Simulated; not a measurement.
Structure of beta Si3N4, Si vacancy (periodic cell): The frame is taken from a snapshot of dynamics held at 600 K (mean kinetic temperature of the stretch 585 K), run with the CHGNet potential and a short-range wall. The name is that of the starting crystal, which the dynamics can distort; the cell is held at a set size, which can lie a per cent or two off the relaxed lattice, and any defect was built in by hand and is neutral. The stretch lasted under a few ps.

```
CELL_PARAMETERS angstrom
      7.59909     0.00000     0.00000
      0.00000    13.16201     0.00000
      0.00000     0.00000     8.70576
ATOMIC_POSITIONS crystal
  Si 0.30657 0.08683 0.23972
  Si 0.01482 0.19990 0.08334
  Si 0.70587 0.10943 0.25331
  Si 0.18179 0.40457 0.07846
  Si 0.78914 0.37956 0.07232
  Si 0.49396 0.29953 0.24981
  N  0.49252 0.16614 0.24820
  N  0.00446 0.33131 0.09326
  N  0.10920 0.15923 0.24376
  N  0.82154 0.13680 0.08288
  N  0.17477 0.48676 0.25002
  N  0.37437 0.34764 0.09828
  N  0.32103 0.01424 0.07548
  N  0.69776 0.34266 0.25183
  Si 0.83856 0.58360 0.24333
  Si 0.53280 0.70192 0.08309
  Si 0.21706 0.61624 0.24353
  Si 0.66736 0.92022 0.07717
  Si 0.29319 0.87822 0.09814
  Si 0.97496 0.80257 0.26165
  N  0.00692 0.67472 0.24022
  N  0.49937 0.83319 0.09939
  N  0.64130 0.65591 0.24620
  N  0.32017 0.64988 0.08003
  N  0.67153 0.98618 0.25913
  N  0.87809 0.84950 0.08464
  N  0.79050 0.51404 0.06536
  N  0.17538 0.86417 0.26059
  Si 0.29821 0.09193 0.58081
  Si 0.01390 0.20668 0.41297
  Si 0.70025 0.10743 0.58189
  Si 0.19181 0.41042 0.40918
  Si 0.80568 0.38561 0.42216
  Si 0.49479 0.30478 0.58754
  N  0.49889 0.17080 0.57874
  N  0.00570 0.33609 0.41161
  N  0.10423 0.16140 0.58410
  N  0.81791 0.14913 0.41969
  N  0.17799 0.48176 0.58188
  N  0.37618 0.33375 0.41317
  N  0.30752 0.01875 0.42057
  N  0.70679 0.33395 0.57635
  Si 0.81148 0.58875 0.57553
  Si 0.52781 0.69968 0.40178
  Si 0.20868 0.61343 0.57282
  Si 0.68773 0.90805 0.41725
  Si 0.29957 0.89191 0.42524
  Si 0.97848 0.79460 0.60195
  N  0.99593 0.66543 0.58366
  N  0.50408 0.82890 0.41632
  N  0.63627 0.67158 0.58043
  N  0.31586 0.65596 0.40961
  N  0.69871 0.98182 0.58645
  N  0.86337 0.82949 0.42329
  N  0.82605 0.51267 0.40682
  N  0.19906 0.84713 0.59045
  Si 0.30404 0.08375 0.91245
  Si 0.01914 0.20360 0.74549
  Si 0.68954 0.12785 0.90610
  Si 0.17457 0.41236 0.75189
  Si 0.47716 0.31319 0.92165
  N  0.47930 0.17552 0.90081
  N  0.01469 0.32752 0.76282
  N  0.11015 0.15262 0.91950
  N  0.80693 0.14831 0.74301
  N  0.18622 0.48805 0.92830
  N  0.38046 0.35535 0.74914
  N  0.31812 0.02073 0.74425
  N  0.69425 0.32122 0.92665
  Si 0.80735 0.58248 0.90744
  Si 0.52539 0.70350 0.75050
  Si 0.21286 0.61522 0.91274
  Si 0.68729 0.91363 0.75488
  Si 0.30100 0.88729 0.75945
  Si 0.98608 0.79808 0.93349
  N  0.99073 0.66270 0.92660
  N  0.49746 0.83338 0.77591
  N  0.63012 0.65694 0.91716
  N  0.31436 0.65329 0.74717
  N  0.66500 0.99189 0.91388
  N  0.87604 0.83758 0.76312
  N  0.80354 0.51750 0.73577
  N  0.18930 0.85156 0.92728
```

All values below come from PBE, scalar-relativistic without spin-orbit coupling (plane waves to 420 eV, PAW). Sampling: a 2×2×2 Γ-centred mesh; Fermi-Dirac width 0.01 eV; collinear spin, started from moments on atoms next to the defect (it ended at a net 2.4 μB; no other start was tried, so the spin state can be metastable).

Q: What static pressure (without the ions' kinetic part) does the frame have on this sampling and cutoff?

A: 7.37 GPa

Q: What forces act on the atoms?

A: 
```tsv
atom	Fx	Fy	Fz
Si1	-0.13	0.79	1.32
Si2	-0.28	0.19	-1.21
Si3	0.40	2.88	-0.54
Si4	-0.49	3.46	1.94
Si5	0.90	0.96	0.87
Si6	-2.21	-0.84	0.84
N7	0.53	-0.13	-0.35
N8	-1.02	-0.76	-0.92
N9	2.84	-0.88	2.11
N10	-2.74	0.32	-0.36
N11	0.27	-0.07	-0.88
N12	1.49	-1.44	-2.10
N13	-0.13	-1.10	1.43
N14	1.36	1.08	-0.19
Si15	-1.29	0.22	-1.75
Si16	0.15	-0.71	-0.10
Si17	-1.75	-0.54	0.18
Si18	2.13	-0.64	1.75
Si19	-0.54	2.18	-1.44
Si20	-0.40	0.44	-1.96
N21	0.17	-1.65	0.40
N22	1.26	-1.06	-0.49
N23	-0.43	0.83	-0.29
N24	1.16	1.00	-0.31
N25	0.01	-2.50	-0.99
N26	-1.87	0.01	1.69
N27	1.41	-2.07	3.54
N28	0.31	-0.91	0.69
Si29	1.36	1.33	0.10
Si30	1.05	-0.57	-0.05
Si31	1.00	3.14	-0.24
Si32	-0.15	0.48	1.15
Si33	-1.71	-0.49	-0.52
Si34	-1.62	-0.31	-0.38
N35	-1.94	-1.11	0.32
N36	1.93	-1.28	0.10
N37	2.97	-0.89	-2.03
N38	-2.30	-1.18	-0.77
N39	0.47	0.84	-0.77
N40	0.10	0.54	1.04
N41	0.29	1.15	-1.32
N42	0.11	1.09	0.13
Si43	0.46	-0.64	-0.09
Si44	1.04	0.39	2.41
Si45	-0.59	0.06	1.60
Si46	-0.95	0.17	0.52
Si47	-0.38	-2.37	-0.12
Si48	0.55	0.72	-2.26
N49	1.19	0.02	-0.26
N50	-0.34	1.80	0.11
N51	-1.15	-0.16	-0.77
N52	0.08	-0.88	0.25
N53	-0.91	-2.12	-0.78
N54	1.00	0.20	1.53
N55	-0.40	1.77	1.07
N56	-1.80	-0.12	0.48
Si57	0.66	2.33	0.24
Si58	-2.36	-1.47	2.57
Si59	1.30	-0.19	1.83
Si60	0.78	1.89	0.21
Si61	-0.40	-1.73	-0.65
N62	-1.34	-0.35	0.85
N63	-0.25	1.06	0.26
N64	0.81	0.60	-1.46
N65	0.84	0.17	0.40
N66	-0.35	-1.88	-2.37
N67	0.77	-0.91	0.31
N68	-0.45	-1.91	0.02
N69	0.13	0.31	-0.03
Si70	1.37	-0.09	-1.62
Si71	0.46	-0.39	-0.01
Si72	-1.55	0.28	0.74
Si73	-0.44	-0.59	0.76
Si74	-1.77	0.30	-0.44
Si75	-1.73	-0.71	-1.32
N76	1.61	0.94	-0.58
N77	3.03	0.04	-1.22
N78	-1.97	2.41	-0.88
N79	-0.06	-0.54	-1.02
N80	0.18	0.06	-0.30
N81	-0.36	0.15	0.21
N82	0.51	-0.16	0.75
N83	0.12	-0.30	-0.58
```
(forces in eV/Å)
